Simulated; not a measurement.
The reference is SnO2 in the rutile structure (space group P4_2/mnm, No. 136).

```xyz
6
Lattice="4.7599 0.0000 0.0000 0.0000 4.7599 0.0000 0.0000 0.0000 3.2008" Properties=species:S:1:pos:R:3 pbc="T T T"
Sn     0.0000     0.0000     0.0000
Sn     2.3800     2.3800     1.6004
O      1.4561     1.4561     0.0000
O      3.8361     0.9238     1.6004
O      0.9238     3.8361     1.6004
O      3.3038     3.3038     0.0000
```

Computed with r2SCAN, PAW, 500 eV (no SOC).

For the base:

| Property | Result |
|---|---|
| c/a ratio | 0.672 |
| Hole mass | 1.7 mₑ along c, 1.3 mₑ across (at Γ) |
| Valence-band top at Γ | 0.00, -0.77, -0.77 eV |
| Volume per atom | 12.09 Å³ |

Modification: cell and atoms relaxed at a pressure of 60 GPa, staying in the tetragonal rutile structure (P4_2/mnm).

### Question
Predict the new c/a ratio.

### Answer
The c/a ratio increases by 0.027, from 0.672 to 0.699.

### Question
How does this affect the hole mass?

### Answer
The hole mass goes from 1.7 mₑ along c, 1.3 mₑ across (at Γ) to 1.3 mₑ along c, 1.2 mₑ across (at Γ).

### Question
Predict the new valence-band top at Γ.

### Answer
The valence-band top at Γ (three highest levels, from the VBM) changes from 0.00, -0.77, -0.77 eV to 0.00, -0.87, -0.87 eV.

### Question
What does the calculation give for the volume per atom after the change?

### Answer
The volume per atom drops by 2.07 Å³ to 10.02 Å³.

The levels and masses belong to the bands next to the band gap. Load acts through the strain it causes; cell and atoms are relaxed under it. Effective masses come from finite differences of ±0.01 Å⁻¹. No phonon test of stability was made. Competing high-pressure phases were not computed. Real SnO2 leaves the rutile structure well below this pressure, first for the orthorhombic CaCl2 type, so the compressed cell is a hypothetical one.
